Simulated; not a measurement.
# PBE against r2SCAN: Sr3SbN, pressure 0.9 GPa

The parent structure is Sr₃SbN in the anti-perovskite structure (space group Pm-3m, No. 221; a = 5.207 Å; a cell from a computed database, its experimental status unchecked).

(Cell as relaxed with PBE.)

Levels (PAW, earlier PAW set): PBE (420 eV, no spin-orbit coupling); r2SCAN (500 eV, without spin-orbit coupling).

Each level relaxes its own structure.

```json
[
 {"base": "volume per atom", "PBE": "28.24 Å³", "r2SCAN": "27.90 Å³"},
 {"base": "lattice parameter a", "PBE": "9.840 bohr", "r2SCAN": "9.801 bohr"},
 {"base": "band gap", "PBE": "0.29 eV", "r2SCAN": "0.57 eV"}
]
```

It is then changed as follows: cell and atoms relaxed at a pressure of 0.9 GPa.

```csv
quantity,PBE,r2SCAN
"electron mass (degenerate bands, along [100])","0.10, 0.68 mₑ (at Γ)",?
band gap,0.25 eV,?
"hole mass (degenerate bands, along [100])","0.100, 0.43, 0.43 mₑ (at Γ)",?
volume per atom,27.71 Å³,?
```

**Question.** Predict the r2SCAN column.

**Answer.** 
- electron mass (degenerate bands, along [100]), r2SCAN: 0.13, 0.67 mₑ (at Γ)
- band gap, r2SCAN: 0.54 eV
- hole mass (degenerate bands, along [100]), r2SCAN: 0.15, 0.49, 0.49 mₑ (at Γ)
- volume per atom, r2SCAN: 27.42 Å³

PBE's band gap lies 0.281 eV below r2SCAN's; PBE's volume per atom lies 0.29 Å³ above r2SCAN's (1.1 %). Neither level is exact; r2SCAN is the comparison here, not a measurement.

With Sb present, leaving out spin-orbit coupling can change the band edges. Load acts through the strain it causes; cell and atoms are relaxed under it. Masses are band curvatures over ±0.01 Å⁻¹ around the edge. Whether these cells are dynamically stable was not tested. The zero or small gap of Sr3SbN can change with the level of theory.
